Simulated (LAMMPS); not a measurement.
Simulation of SiC (zinc blende), 1000 atoms, at 2610 K and 0 GPa, heated as the crystal.

Computed with classical MD, pair style tersoff, file SiCGe.tersoff (SiCGe.tersoff-Si(D)-C), run in LAMMPS.

| r (Å) | g(r), C-Si |
|---|---|
| 1.540 | 0.000 |
| 1.580 | 0.002 |
| 1.620 | 0.025 |
| 1.660 | 0.148 |
| 1.700 | 0.554 |
| 1.740 | 1.35 |
| 1.780 | 2.86 |
| 1.820 | 4.53 |
| 1.860 | 6.09 |
| 1.900 | 7.03 |
| 1.940 | 6.84 |
| 1.980 | 5.72 |
| 2.020 | 4.65 |
| 2.060 | 3.15 |
| 2.100 | 2.05 |
| 2.140 | 1.22 |
| 2.180 | 0.683 |
| 2.220 | 0.349 |
| 2.260 | 0.119 |
| 2.300 | 0.036 |
| 2.340 | 0.009 |
| 2.380 | 0.002 |
| 2.420 | 0.005 |
| 2.460 | 0.002 |
| 2.500 | 0.001 |
| 2.540 | 0.000 |
| 2.580 | 0.003 |
| 2.620 | 0.002 |
| 2.660 | 0.002 |
| 2.700 | 0.002 |
| 2.740 | 0.002 |
| 2.780 | 0.001 |
| 2.820 | 0.000 |
| 2.860 | 0.001 |
| 2.900 | 0.001 |
| 2.940 | 0.001 |
| 2.980 | 0.001 |
| 3.020 | 0.001 |
| 3.060 | 0.003 |
| 3.100 | 0.004 |
| 3.140 | 0.008 |
| 3.180 | 0.006 |
| 3.220 | 0.016 |
| 3.260 | 0.051 |
| 3.300 | 0.088 |
| 3.340 | 0.178 |
| 3.380 | 0.342 |
| 3.420 | 0.642 |
| 3.460 | 1.07 |
| 3.500 | 1.64 |
| 3.540 | 2.29 |
| 3.580 | 3.06 |
| 3.620 | 3.71 |
| 3.660 | 4.15 |
| 3.700 | 4.23 |
| 3.740 | 4.17 |
| 3.780 | 3.62 |
| 3.820 | 3.01 |
| 3.860 | 2.32 |
| 3.900 | 1.65 |
| 3.940 | 1.12 |
| 3.980 | 0.700 |
| 4.020 | 0.385 |
| 4.060 | 0.208 |
| 4.100 | 0.109 |
| 4.140 | 0.052 |
| 4.180 | 0.024 |
| 4.220 | 0.010 |
| 4.260 | 0.005 |
| 4.300 | 0.004 |
| 4.340 | 0.002 |
| 4.380 | 0.003 |
| 4.420 | 0.013 |
| 4.460 | 0.029 |
| 4.500 | 0.073 |
| 4.540 | 0.145 |
| 4.580 | 0.315 |
| 4.620 | 0.531 |
| 4.660 | 0.913 |
| 4.700 | 1.27 |
| 4.740 | 1.77 |
| 4.780 | 2.15 |
| 4.820 | 2.39 |
| 4.860 | 2.54 |
| 4.900 | 2.42 |
| 4.940 | 2.18 |
| 4.980 | 1.79 |
| 5.020 | 1.38 |
| 5.060 | 0.992 |
| 5.100 | 0.665 |
| 5.140 | 0.411 |
| 5.180 | 0.236 |
| 5.220 | 0.133 |
| 5.260 | 0.077 |
| 5.300 | 0.038 |
| 5.340 | 0.040 |
| 5.380 | 0.049 |
| 5.420 | 0.091 |
| 5.460 | 0.175 |
| 5.500 | 0.290 |
| 5.540 | 0.469 |
| 5.580 | 0.739 |

Read from the full data:
- state found: crystal; no diffusion seen in 30 ps
- first peak of g(r), C-Si: 1.91 Å, height 7.0
- coordination number of C by Si: 4.00 (counted to 2.90 Å)
- coordination number of Si by C: 4.00 (counted to 2.90 Å)

Caution: a run this short can hold a crystal over, or a liquid under, the potential's melting point.
